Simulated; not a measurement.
A 96-atom cell of Ag on the Hf site in monoclinic HfO2, charge −3, off equilibrium (a step of a relaxation). Method: PBE, PAW (plane waves to 420 eV). 2×2×2 shifted k-points, no spin polarisation. The relaxation began from host sites, with small random moves.

```
96
Lattice="10.323 0.000 0.003 0.000 10.424 0.000 -1.800 0.000 10.552" Properties=species:S:1:pos:R:3 pbc="T T T"
Ag     1.212     0.163     1.182
Hf     0.800     2.368     3.720
Hf     3.456     2.763     1.520
Hf     3.026     4.972     4.155
O     -0.432     0.880     4.474
O     -0.003     1.901     1.903
O      1.450     3.875     5.158
O      1.893     3.952     2.517
O      2.532     1.408     2.952
O      3.030     1.470    -0.046
O      4.266     3.526     3.431
O      4.678     4.291     0.799
Hf     0.335     0.223     6.378
Hf    -0.102     2.353     9.012
Hf     2.561     2.820     6.814
Hf     2.101     4.971     9.476
O     -1.380     0.940     9.520
O     -0.844     1.759     7.056
O      0.506     3.893    10.427
O      0.998     3.958     7.779
O      1.481     1.254     7.987
O      1.915     1.325     5.428
O      3.327     3.498     8.710
O      3.776     4.310     6.078
Hf     1.241     5.434     1.114
Hf     0.824     7.608     3.740
Hf     3.479     8.080     1.542
Hf     3.027    10.227     4.177
O     -0.419     6.096     4.489
O      0.029     6.899     1.854
O      1.428     9.089     5.192
O      1.997     9.001     2.696
O      2.375     6.441     2.773
O      2.829     6.507     0.144
O      4.295     8.747     3.451
O      4.704     9.532     0.821
Hf     0.345     5.445     6.370
Hf    -0.089     7.591     9.023
Hf     2.573     8.055     6.826
Hf     2.113    10.229     9.473
O     -1.319     6.112     9.757
O     -0.864     6.921     7.090
O      0.710     8.937    10.339
O      0.981     9.166     7.772
O      1.485     6.466     8.036
O      1.944     6.552     5.410
O      3.329     8.719     8.702
O      3.786     9.534     6.096
Hf     6.423     0.220     1.087
Hf     5.954     2.385     3.732
Hf     8.673     2.851     1.575
Hf     8.174     4.996     4.190
O      4.781     0.892     4.489
O      5.220     1.716     1.833
O      6.590     3.873     5.168
O      7.028     3.969     2.540
O      7.519     1.250     2.772
O      7.965     1.369     0.132
O      9.370     3.530     3.499
O      9.813     4.367     0.796
Hf     5.508     0.222     6.386
Hf     5.050     2.381     9.020
Hf     7.747     2.840     6.826
Hf     7.287     4.998     9.458
O      3.869     0.882     9.736
O      4.290     1.716     7.113
O      5.689     3.893    10.402
O      6.145     3.956     7.787
O      6.612     1.280     8.022
O      7.089     1.346     5.415
O      8.486     3.528     8.703
O      8.933     4.345     6.094
Hf     6.387     5.422     1.099
Hf     5.948     7.601     3.731
Hf     8.621     8.029     1.539
Hf     8.202    10.195     4.170
O      4.745     6.104     4.481
O      5.196     6.905     1.846
O      6.606     9.082     5.162
O      7.043     9.162     2.521
O      7.500     6.448     2.776
O      7.959     6.545     0.104
O      9.373     8.682     3.458
O      9.657     9.438     0.740
Hf     5.486     5.434     6.377
Hf     5.034     7.599     9.020
Hf     7.739     8.042     6.819
Hf     7.338    10.207     9.469
O      3.822     6.105     9.753
O      4.282     6.920     7.106
O      5.604     9.072    10.407
O      6.151     9.144     7.776
O      6.628     6.484     8.030
O      7.071     6.556     5.412
O      8.502     8.680     8.696
O      8.934     9.544     6.089
```

### Question
Which atoms (counted from 1) feel the largest forces, and how much energy is released by the end of this relaxation?

### Answer

```json
[
 {"atom": "O91", "Fx": "-0.38", "Fy": "-0.05", "Fz": "-0.10", "size (eV/Å)": "0.40"},
 {"atom": "Hf2", "Fx": "-0.23", "Fy": "-0.09", "Fz": "-0.23", "size (eV/Å)": "0.33"},
 {"atom": "O35", "Fx": "0.32", "Fy": "0.00", "Fz": "-0.03", "size (eV/Å)": "0.32"},
 {"atom": "Hf3", "Fx": "-0.29", "Fy": "-0.13", "Fz": "-0.02", "size (eV/Å)": "0.32"},
 {"atom": "O32", "Fx": "0.02", "Fy": "0.25", "Fz": "-0.20", "size (eV/Å)": "0.32"},
 {"atom": "Hf51", "Fx": "-0.26", "Fy": "-0.17", "Fz": "-0.08", "size (eV/Å)": "0.32"},
 {"atom": "O6", "Fx": "0.29", "Fy": "-0.12", "Fz": "-0.02", "size (eV/Å)": "0.32"},
 {"atom": "O36", "Fx": "0.10", "Fy": "0.29", "Fz": "-0.05", "size (eV/Å)": "0.31"},
 {"atom": "O84", "Fx": "0.11", "Fy": "0.22", "Fz": "-0.19", "size (eV/Å)": "0.31"},
 {"atom": "Hf88", "Fx": "0.05", "Fy": "-0.20", "Fz": "0.21", "size (eV/Å)": "0.30"},
 {"atom": "O78", "Fx": "-0.22", "Fy": "0.19", "Fz": "-0.03", "size (eV/Å)": "0.29"},
 {"atom": "O5", "Fx": "0.27", "Fy": "0.08", "Fz": "-0.07", "size (eV/Å)": "0.29"},
 {"atom": "Hf28", "Fx": "-0.05", "Fy": "-0.28", "Fz": "-0.01", "size (eV/Å)": "0.28"},
 {"atom": "Hf14", "Fx": "-0.08", "Fy": "-0.02", "Fz": "0.25", "size (eV/Å)": "0.27"},
 {"atom": "O9", "Fx": "0.00", "Fy": "-0.04", "Fz": "-0.26", "size (eV/Å)": "0.26"},
 {"atom": "O56", "Fx": "0.09", "Fy": "-0.22", "Fz": "-0.11", "size (eV/Å)": "0.26"},
 {"atom": "Hf40", "Fx": "-0.23", "Fy": "-0.08", "Fz": "0.08", "size (eV/Å)": "0.25"},
 {"atom": "O58", "Fx": "0.23", "Fy": "-0.01", "Fz": "-0.07", "size (eV/Å)": "0.24"},
 {"atom": "O59", "Fx": "-0.15", "Fy": "0.14", "Fz": "0.11", "size (eV/Å)": "0.24"},
 {"atom": "O43", "Fx": "-0.06", "Fy": "0.13", "Fz": "0.19", "size (eV/Å)": "0.23"},
 {"atom": "Hf4", "Fx": "0.17", "Fy": "-0.14", "Fz": "0.08", "size (eV/Å)": "0.23"},
 {"atom": "Ag1", "Fx": "0.22", "Fy": "-0.05", "Fz": "0.02", "size (eV/Å)": "0.23"},
 {"atom": "O57", "Fx": "0.18", "Fy": "0.12", "Fz": "0.05", "size (eV/Å)": "0.23"},
 {"atom": "O82", "Fx": "0.07", "Fy": "0.04", "Fz": "0.20", "size (eV/Å)": "0.22"},
 {"atom": "Hf27", "Fx": "-0.13", "Fy": "-0.16", "Fz": "0.00", "size (eV/Å)": "0.21"},
 {"atom": "Hf38", "Fx": "-0.11", "Fy": "-0.13", "Fz": "-0.12", "size (eV/Å)": "0.20"},
 {"atom": "O30", "Fx": "-0.03", "Fy": "0.18", "Fz": "0.10", "size (eV/Å)": "0.20"},
 {"atom": "O33", "Fx": "0.09", "Fy": "-0.16", "Fz": "-0.08", "size (eV/Å)": "0.20"},
 {"atom": "O45", "Fx": "-0.12", "Fy": "0.14", "Fz": "0.07", "size (eV/Å)": "0.20"},
 {"atom": "O18", "Fx": "0.08", "Fy": "0.12", "Fz": "-0.14", "size (eV/Å)": "0.20"},
 {"atom": "Hf26", "Fx": "-0.19", "Fy": "0.03", "Fz": "-0.02", "size (eV/Å)": "0.20"},
 {"atom": "Hf61", "Fx": "0.02", "Fy": "0.19", "Fz": "-0.02", "size (eV/Å)": "0.20"},
 {"atom": "O34", "Fx": "-0.02", "Fy": "-0.15", "Fz": "0.11", "size (eV/Å)": "0.19"},
 {"atom": "O17", "Fx": "0.18", "Fy": "0.04", "Fz": "0.02", "size (eV/Å)": "0.19"},
 {"atom": "O19", "Fx": "-0.17", "Fy": "0.02", "Fz": "0.07", "size (eV/Å)": "0.19"},
 {"atom": "O96", "Fx": "-0.15", "Fy": "-0.10", "Fz": "0.00", "size (eV/Å)": "0.19"},
 {"atom": "O80", "Fx": "0.09", "Fy": "-0.15", "Fz": "0.05", "size (eV/Å)": "0.18"},
 {"atom": "Hf37", "Fx": "-0.12", "Fy": "-0.08", "Fz": "-0.12", "size (eV/Å)": "0.18"},
 {"atom": "O92", "Fx": "0.09", "Fy": "0.10", "Fz": "0.11", "size (eV/Å)": "0.18"},
 {"atom": "Hf86", "Fx": "-0.07", "Fy": "0.16", "Fz": "0.02", "size (eV/Å)": "0.18"},
 {"atom": "O46", "Fx": "-0.11", "Fy": "0.07", "Fz": "-0.11", "size (eV/Å)": "0.18"},
 {"atom": "O10", "Fx": "0.01", "Fy": "-0.12", "Fz": "0.12", "size (eV/Å)": "0.17"},
 {"atom": "O81", "Fx": "0.12", "Fy": "0.11", "Fz": "-0.05", "size (eV/Å)": "0.17"},
 {"atom": "O48", "Fx": "-0.02", "Fy": "0.06", "Fz": "-0.15", "size (eV/Å)": "0.17"},
 {"atom": "O65", "Fx": "0.17", "Fy": "-0.02", "Fz": "0.00", "size (eV/Å)": "0.17"},
 {"atom": "Hf64", "Fx": "0.02", "Fy": "-0.05", "Fz": "-0.15", "size (eV/Å)": "0.16"},
 {"atom": "O70", "Fx": "0.13", "Fy": "-0.01", "Fz": "-0.09", "size (eV/Å)": "0.16"},
 {"atom": "O11", "Fx": "0.06", "Fy": "0.12", "Fz": "0.08", "size (eV/Å)": "0.15"},
 {"atom": "Hf16", "Fx": "0.14", "Fy": "-0.04", "Fz": "-0.05", "size (eV/Å)": "0.15"},
 {"atom": "Hf76", "Fx": "-0.14", "Fy": "-0.05", "Fz": "0.05", "size (eV/Å)": "0.15"},
 {"atom": "Hf52", "Fx": "0.10", "Fy": "0.07", "Fz": "0.08", "size (eV/Å)": "0.15"},
 {"atom": "Hf25", "Fx": "0.11", "Fy": "-0.08", "Fz": "-0.06", "size (eV/Å)": "0.15"},
 {"atom": "O21", "Fx": "-0.10", "Fy": "-0.02", "Fz": "-0.11", "size (eV/Å)": "0.15"},
 {"atom": "Hf74", "Fx": "-0.07", "Fy": "-0.05", "Fz": "0.12", "size (eV/Å)": "0.15"},
 {"atom": "O41", "Fx": "0.06", "Fy": "0.12", "Fz": "-0.04", "size (eV/Å)": "0.14"},
 {"atom": "Hf73", "Fx": "-0.11", "Fy": "-0.09", "Fz": "-0.02", "size (eV/Å)": "0.14"},
 {"atom": "O47", "Fx": "0.06", "Fy": "-0.09", "Fz": "-0.09", "size (eV/Å)": "0.14"},
 {"atom": "Hf39", "Fx": "-0.01", "Fy": "0.13", "Fz": "0.00", "size (eV/Å)": "0.13"},
 {"atom": "Hf15", "Fx": "0.11", "Fy": "0.04", "Fz": "0.04", "size (eV/Å)": "0.13"},
 {"atom": "Hf75", "Fx": "-0.03", "Fy": "-0.12", "Fz": "-0.03", "size (eV/Å)": "0.13"},
 {"atom": "O20", "Fx": "-0.03", "Fy": "-0.07", "Fz": "0.09", "size (eV/Å)": "0.12"},
 {"atom": "O29", "Fx": "0.10", "Fy": "0.06", "Fz": "-0.04", "size (eV/Å)": "0.12"},
 {"atom": "O95", "Fx": "-0.02", "Fy": "0.09", "Fz": "0.08", "size (eV/Å)": "0.12"},
 {"atom": "O67", "Fx": "-0.04", "Fy": "0.02", "Fz": "0.11", "size (eV/Å)": "0.12"},
 {"atom": "Hf49", "Fx": "0.01", "Fy": "-0.11", "Fz": "-0.03", "size (eV/Å)": "0.12"},
 {"atom": "O72", "Fx": "-0.07", "Fy": "-0.03", "Fz": "0.09", "size (eV/Å)": "0.11"},
 {"atom": "O83", "Fx": "0.09", "Fy": "0.00", "Fz": "0.07", "size (eV/Å)": "0.11"},
 {"atom": "O69", "Fx": "-0.11", "Fy": "-0.03", "Fz": "0.00", "size (eV/Å)": "0.11"},
 {"atom": "O53", "Fx": "-0.02", "Fy": "-0.08", "Fz": "0.07", "size (eV/Å)": "0.11"},
 {"atom": "Hf50", "Fx": "-0.11", "Fy": "0.01", "Fz": "0.01", "size (eV/Å)": "0.11"},
 {"atom": "O44", "Fx": "-0.01", "Fy": "-0.09", "Fz": "0.07", "size (eV/Å)": "0.11"},
 {"atom": "O66", "Fx": "-0.06", "Fy": "-0.02", "Fz": "-0.09", "size (eV/Å)": "0.11"},
 {"atom": "O31", "Fx": "-0.03", "Fy": "0.03", "Fz": "0.10", "size (eV/Å)": "0.11"},
 {"atom": "O42", "Fx": "0.08", "Fy": "0.04", "Fz": "0.05", "size (eV/Å)": "0.11"},
 {"atom": "O79", "Fx": "0.09", "Fy": "0.03", "Fz": "-0.03", "size (eV/Å)": "0.10"},
 {"atom": "Hf13", "Fx": "0.05", "Fy": "0.09", "Fz": "0.00", "size (eV/Å)": "0.10"},
 {"atom": "O24", "Fx": "0.08", "Fy": "0.05", "Fz": "-0.02", "size (eV/Å)": "0.09"},
 {"atom": "O60", "Fx": "-0.03", "Fy": "0.05", "Fz": "0.06", "size (eV/Å)": "0.09"},
 {"atom": "O55", "Fx": "0.09", "Fy": "-0.01", "Fz": "0.01", "size (eV/Å)": "0.09"},
 {"atom": "O7", "Fx": "-0.03", "Fy": "-0.04", "Fz": "-0.07", "size (eV/Å)": "0.09"},
 {"atom": "O71", "Fx": "0.06", "Fy": "0.05", "Fz": "0.05", "size (eV/Å)": "0.09"},
 {"atom": "O90", "Fx": "0.06", "Fy": "-0.04", "Fz": "0.03", "size (eV/Å)": "0.08"},
 {"atom": "O93", "Fx": "0.01", "Fy": "-0.05", "Fz": "0.06", "size (eV/Å)": "0.08"},
 {"atom": "O22", "Fx": "-0.07", "Fy": "-0.03", "Fz": "0.02", "size (eV/Å)": "0.08"},
 {"atom": "O68", "Fx": "-0.06", "Fy": "0.04", "Fz": "0.01", "size (eV/Å)": "0.07"},
 {"atom": "O12", "Fx": "0.02", "Fy": "0.06", "Fz": "-0.03", "size (eV/Å)": "0.07"},
 {"atom": "Hf63", "Fx": "-0.03", "Fy": "-0.06", "Fz": "-0.01", "size (eV/Å)": "0.07"},
 {"atom": "O54", "Fx": "-0.05", "Fy": "0.03", "Fz": "0.02", "size (eV/Å)": "0.07"},
 {"atom": "O77", "Fx": "-0.04", "Fy": "0.04", "Fz": "-0.01", "size (eV/Å)": "0.06"},
 {"atom": "Hf87", "Fx": "0.04", "Fy": "0.00", "Fz": "-0.02", "size (eV/Å)": "0.05"},
 {"atom": "O94", "Fx": "0.03", "Fy": "0.03", "Fz": "0.01", "size (eV/Å)": "0.04"},
 {"atom": "O89", "Fx": "-0.04", "Fy": "0.00", "Fz": "0.02", "size (eV/Å)": "0.04"},
 {"atom": "O8", "Fx": "-0.01", "Fy": "0.04", "Fz": "-0.02", "size (eV/Å)": "0.04"},
 {"atom": "O23", "Fx": "-0.04", "Fy": "0.01", "Fz": "0.01", "size (eV/Å)": "0.04"},
 {"atom": "Hf85", "Fx": "-0.02", "Fy": "0.03", "Fz": "0.00", "size (eV/Å)": "0.04"},
 {"atom": "Hf62", "Fx": "-0.02", "Fy": "-0.02", "Fz": "-0.02", "size (eV/Å)": "0.04"}
]
```
Relaxation lowers the energy by 0.15 eV.
